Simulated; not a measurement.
The reference is BeS in the zinc blende structure (space group F-43m, No. 216; a = 4.876 Å). Axes: x, y, z lie along the cube axes.

Structures relaxed with PBE (PAW; 420 eV plane waves; without spin-orbit coupling).

Base:

Simulated powder pattern, Mo Kα, λ = 0.71073 Å (kinematic, ideal powder, no thermal factors, no anomalous dispersion; the 10 strongest lines at most, above 2 %, up to 2θ = 40°):

```tsv
2θ (°)	I/Imax (%)	hkl
14.50	100	(111)
16.76	31	(200)
23.79	45	(220)
27.98	40	(311)
29.25	7.4	(222)
33.90	7.7	(400)
37.04	17	(331)
38.04	9.7	(420)
```

After one change:

Simulated powder pattern, Mo Kα, λ = 0.71073 Å (kinematic, ideal powder, no thermal factors, no anomalous dispersion; the 10 strongest lines at most, above 2 %, up to 2θ = 40°):

```tsv
2θ (°)	I/Imax (%)
14.53	100
16.76	21
16.85	10
23.79	15
23.85	30
27.99	27
28.09	13
29.30	7.4
37.05	5.7
37.14	11
```

Q: What was done to the base?
A) uniaxial strain ε_zz = −1.00 %
B) uniaxial strain ε_zz = −0.50 %
C) uniaxial strain ε_zz = −2.50 %
D) uniaxial strain ε_zz = +2.50 %

A: B, uniaxial strain ε_zz = −0.50 %. Its volume per atom is 14.42 Å³ against 14.49 Å³, and its space group is I-4m2 (No. 119).

Stability against distortions was not tested.
